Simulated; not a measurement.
Take Rh in the fcc (Cu type) structure (space group Fm-3m, No. 225; a = 3.800 Å) as the base.

The other end (x = 1) is Ir in the fcc (Cu type) structure (space group Fm-3m, No. 225): 14.20 Å³/atom, gap zero.

The values are results of Kohn–Sham DFT with the r2SCAN functional, run with PAW and 500 eV plane waves, scalar-relativistic without spin-orbit coupling, not measurements.

Before the change:

```
Quantity                        Result
-----------------------------  -------
Shortest interatomic distance  2.687 Å
```

Modification: Ir replaces 66.7 % of the Rh, ordered in a cell of 3 atoms (starting symmetry Immm) and fully relaxed.

Tabulated Pauling electronegativity and covalent radius: Rh 2.28, 1.42 Å; Ir 2.20, 1.41 Å.

Starting cell:

```xyz
3
Lattice="0.0000 -1.9149 -1.9149 -3.8297 0.0000 0.0000 1.9149 3.8297 -1.9149" Properties=species:S:1:pos:R:3 pbc="T T T"
Ir     0.0000     0.0000     0.0000
Rh     0.0000     1.9149    -1.9149
Ir    -1.9149     0.0000    -1.9149
```

Question: Estimate the effect on the mixing energy.

Answer: The mixing energy comes out as -0.03 eV/atom (to 0.01 eV only: unlike meshes or grids).

Question: Estimate the effect on the shortest interatomic distance.

Answer: The shortest interatomic distance grows by 0.005 Å (2.687 Å → 2.692 Å).

These are small ordered cells, not random alloys; other orderings at the same x differ. Stability against distortions was not tested. The final runs are not spin-polarised. An odd electron count without spin: Ir2Rh.
